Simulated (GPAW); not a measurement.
Input and output of a self-consistent single point for TiCo (Pm-3m, 2 atoms in the cell) (GPAW).

Computed with LDA (Perdew-Wang 92), GPAW PAW datasets LDA (gpaw-data 1.0.1) (plane waves; GPAW).

```
CELL_PARAMETERS angstrom
      2.95505     0.00000     0.00000
      0.00000     2.95505     0.00000
      0.00000     0.00000     2.95505
ATOMIC_POSITIONS crystal
  Ti 0.00000 0.00000 0.00000
  Co 0.50000 0.50000 0.50000
```
Moments meant for the start (each program seeds them in its own way; μB, in the order of the atoms Ti Co): 1.0 3.0.

Reference input (self-consistent single point, DFT PBE, plane waves, GPAW PAW datasets PBE (gpaw-data 1.0.1)): spinpol = true; mode = pw; ecut = 850 eV; xc = PBE; kpts = 8 8 8; mesh shift (steps) = 0 0 0; occupations.name = methfessel-paxton; occupations.width = 0.1 eV; occupations.order = 0; nbands = -6; convergence.density = 1e-05 e/electron; convergence.energy = 1e-05 eV/electron. This run's input differs from it in these lines:

```diff
@@ -16,3 +16,3 @@
             mode={'name': 'pw', 'ecut': 850},
-            xc='PBE',
+            xc='LDA',
             kpts={'size': (8, 8, 8), 'gamma': True},
```

Its files differ too (potentials: GPAW PAW datasets LDA (gpaw-data 1.0.1)).

Output (repeated stretches shortened):

```
     iter     time        total  log10-change:  magmom
                         energy   eigst   dens
iter:   1 --:--:--   -17.628652                   +4.0093
iter:   2 --:--:--   -18.126507   -0.75  -1.32    +1.9504
iter:   3 --:--:--   -17.982620   -1.30  -1.36    +0.8411
iter:   4 --:--:--   -18.481810   -1.21  -1.48    +0.8645
iter:   5 --:--:--   -18.111326   -0.71  -1.35    +0.8130
   [... 12 lines left out ...]
iter:  18 --:--:--   -17.827595   -3.85  -2.36    +0.0109
iter:  19 --:--:--   -17.809869   -3.16  -2.15    +0.0022
iter:  20 --:--:--   -17.809490   -4.09  -2.61    -0.0001
   [... lines left out ...]
iter:  34 --:--:--   -17.808879c  -6.33  -4.25    -0.0000
iter:  35 --:--:--   -17.808875c  -6.76  -4.16    -0.0000
iter:  36 --:--:--   -17.808877c  -7.74c -4.32    -0.0000
iter:  37 --:--:--   -17.808877c  -7.60c -4.39    -0.0000
iter:  38 --:--:--   -17.808876c  -7.59c -4.48    -0.0000
iter:  39 --:--:--   -17.808876c  -8.08c -4.53    -0.0000
iter:  40 --:--:--   -17.808876c  -8.00c -4.79    -0.0000
iter:  41 --:--:--   -17.808876c  -9.14c -4.88    -0.0000
iter:  42 --:--:--   -17.808876c  -9.07c -4.86    -0.0000
iter:  43 --:--:--   -17.808875c  -9.08c -4.92    -0.0000
iter:  44 --:--:--   -17.808875c  -9.81c -5.12c   -0.0000
Converged after 44 iterations.

Dipole moment: (-0.000000, -0.000000, -0.000000) |e|*Ang

Total magnetic moment: (0.000000, 0.000000, -0.000000)
Local magnetic moments:
   0 Ti ( 0.000000,  0.000000,  0.000000)
   1 Co ( 0.000000,  0.000000, -0.000000)

Energy contributions relative to reference atoms: (reference = -61012.215763)

Kinetic:        +14.403766
Potential:      -13.210420
External:        +0.000000
XC:             -18.961881
Entropy (-ST):   -0.008864
Local:           -0.035909
SIC:             +0.000000
--------------------------
Free energy:    -17.813307
Extrapolated:   -17.808875

Spin contamination: 0.000000 electrons
Showing only first 2 kpts
                      Up                     Down
 Kpt  Band  Eigenvalues  Occupancy  Eigenvalues  Occupancy
  0     8      8.74914    1.00000      8.74914    1.00000
   [... lines left out ...]

Fermi level: 10.22602

No gap
No difference between direct/indirect transitions
Energy (eV): -17.808875

Forces in eV/Ang:
  0 Ti   -0.00000    0.00000    0.00000
  1 Co    0.00000    0.00000    0.00000

Stress tensor:
     0.061268    -0.000000     0.000000
    -0.000000     0.061268     0.000000
     0.000000     0.000000     0.061268
Stress (GPa, Voigt): [ 9.8163  9.8163  9.8163  0.      0.     -0.    ]
```

The run converged in 44 iterations. GPAW prints stress with tension positive. Against the reference run the pressure goes from 6.60 to -9.82 GPa and the size of the net moment goes from 0.46 to 0.00 μB/atom.

The starting cell comes from a database of computed structures (which also holds hypothetical and non-ambient phases and stackings), without a prior relaxation at this level. Its lattice was rescaled by a random factor within 2.5 % of one. The starting moments vanished: the run ended non-magnetic, which need not be the lowest state. With a pressure of about -10 GPa the cell is away from its equilibrium volume at this level.

Cost on one core of a shared machine: roughly 40 s.
